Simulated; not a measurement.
The parent structure is TiAl (space group P4/mmm, No. 123; a = 2.824 Å, c = 4.075 Å; relaxed with 0.1 eV smearing). Axes: x, y, z lie along a, b, c of the conventional cell.

(Cell as relaxed with PBE.)

Levels (PAW, earlier PAW set): PBE (420 eV, spin-orbit coupling left out); r2SCAN (500 eV, spin-orbit coupling left out).

Each level relaxes its own structure.

```
base                      PBE    r2SCAN
-------------------  --------  --------
volume per atom      16.25 Å³  16.07 Å³
lattice parameter a   2.824 Å   2.813 Å
band gap                 zero      zero
```

Now apply this change: compressive biaxial strain of 3.08 % in the plane normal to [001], as in epitaxy on a mismatched substrate; the out-of-plane cell vector and the atoms relax.

| quantity | PBE | r2SCAN |
|---|---|---|
| mean in-plane stress (compression positive) | +5.9 GPa | (withheld) |
| out-of-plane strain | +3.03 % | (withheld) |
| shortest interatomic distance (the strained a) | 2.737 Å | 2.726 Å |

Task: Predict the withheld r2SCAN values.

Result: 
- mean in-plane stress (compression positive), r2SCAN: +6.5 GPa
- out-of-plane strain, r2SCAN: +2.89 %

PBE's in-plane stress lies 0.6 GPa below r2SCAN's; PBE's out-of-plane strain lies 0.132 % above r2SCAN's; PBE's shortest interatomic distance lies 0.011 Å above r2SCAN's (0.4 %). Neither level is exact; r2SCAN is the comparison here, not a measurement.

No phonon test of stability was made. All final runs are without spin polarisation.
